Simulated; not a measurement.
Start of a relaxation of (Ba,Sr)ZrS3 alloy cell Ba7SrZr8S24 (GdFeO3-type perovskite start), prepared with a machine-learned potential:

```xyz
40
Lattice="-7.1738 0.0000 -7.0388 7.1753 0.0000 -7.0404 0.0000 -10.0464 0.0000" Properties=species:S:1:pos:R:3 pbc="T T T"
Ba     0.4007    -7.5348    -6.9364
Ba    -6.7831    -7.5348    -6.9018
Ba    -0.3810    -2.5116    -7.1454
Ba     6.7910    -2.5116    -7.1669
Ba     3.2131    -2.5116    -3.3993
Sr     3.1063    -2.5116   -10.4051
Ba    -3.2090    -7.5348   -10.6684
Ba    -3.2131    -7.5348    -3.6404
Zr    -0.0084    -0.0050    -3.5242
Zr    -0.0007    -0.0051   -10.5643
Zr     3.5889    -0.0109    -7.0593
Zr    -3.5871    -0.0086    -7.0179
Zr     3.5889    -5.0123    -7.0593
Zr    -3.5871    -5.0146    -7.0179
Zr    -0.0084    -5.0182    -3.5242
Zr    -0.0007    -5.0181   -10.5643
S     -0.0734    -7.5348   -10.0845
S     -0.0975    -7.5348    -3.0091
S      0.1168    -2.5116    -4.0101
S      0.1243    -2.5116   -11.0531
S      3.6638    -2.5116    -6.5335
S     -3.5132    -2.5116    -6.4554
S     -3.6502    -7.5348    -7.5116
S      3.5447    -7.5348    -7.5398
S      1.4975    -0.3426    -1.4555
S      1.5174    -0.3801    -8.5221
S     -1.4968    -9.7138   -12.6346
S     -1.4823    -9.6897    -5.5894
S      2.0835    -9.6860    -4.9912
S     -5.0771    -9.7110    -4.9632
S     -2.0823    -0.3625    -9.0864
S      5.0427    -0.4234    -9.1534
S     -2.0823    -4.6607    -9.0864
S      5.0427    -4.5998    -9.1534
S      2.0835    -5.3836    -4.9912
S     -5.0771    -5.3586    -4.9632
S     -1.4968    -5.3558   -12.6346
S     -1.4823    -5.3798    -5.5894
S      1.4975    -4.6806    -1.4555
S      1.5174    -4.6431    -8.5221
```

The numbers are results of PBE (plane waves to 420 eV, PAW), not measurements. Scalar-relativistic, without spin–orbit coupling. Its k-point mesh 2×2×2, Fermi–Dirac width 0.01 eV.

Held fixed: nothing of the cell; free forces relaxed under 0.03 eV/Å.

Problem. What does it relax into, and how much energy is released?

Solution. The energy falls by 0.057 eV, and the end has space group Pm, which the start had and the run cannot lower.

```xyz
40
Lattice="-7.1743 0.0000 -7.0079 7.1633 0.0000 -6.9967 0.0000 -10.0080 0.0000" Properties=species:S:1:pos:R:3 pbc="T T T"
Ba     0.3968    -7.5060    -6.9446
Ba    -6.7687    -7.5060    -6.8801
Ba    -0.3809    -2.5020    -7.0526
Ba     6.7694    -2.5020    -7.1148
Ba     3.2092    -2.5020    -3.4357
Sr     3.0825    -2.5020   -10.3642
Ba    -3.2410    -7.5060   -10.5742
Ba    -3.1912    -7.5060    -3.6126
Zr    -0.0042    -0.0007    -3.5042
Zr    -0.0109    -0.0086   -10.5074
Zr     3.5863    -0.0065    -7.0263
Zr    -3.5841    -0.0153    -6.9844
Zr     3.5863    -4.9976    -7.0263
Zr    -3.5841    -4.9887    -6.9844
Zr    -0.0042    -5.0034    -3.5042
Zr    -0.0109    -4.9954   -10.5074
S     -0.0931    -7.5060   -10.0611
S     -0.0716    -7.5060    -2.9783
S      0.0965    -2.5020    -3.9438
S      0.0902    -2.5020   -10.9923
S      3.6122    -2.5020    -6.5362
S     -3.5149    -2.5020    -6.3767
S     -3.6181    -7.5060    -7.4285
S      3.5679    -7.5060    -7.4848
S      1.5156    -0.3442    -1.4597
S      1.4929    -0.3626    -8.4788
S     -1.5127    -9.6861   -12.5590
S     -1.4748    -9.6407    -5.5518
S      2.0712    -9.6475    -4.9866
S     -5.0865    -9.6629    -4.9532
S     -2.0909    -0.3792    -9.0294
S      5.0156    -0.4397    -9.1145
S     -2.0909    -4.6248    -9.0294
S      5.0156    -4.5643    -9.1145
S      2.0712    -5.3646    -4.9866
S     -5.0865    -5.3492    -4.9532
S     -1.5127    -5.3260   -12.5590
S     -1.4748    -5.3714    -5.5518
S      1.5156    -4.6598    -1.4597
S      1.4929    -4.6414    -8.4788
```
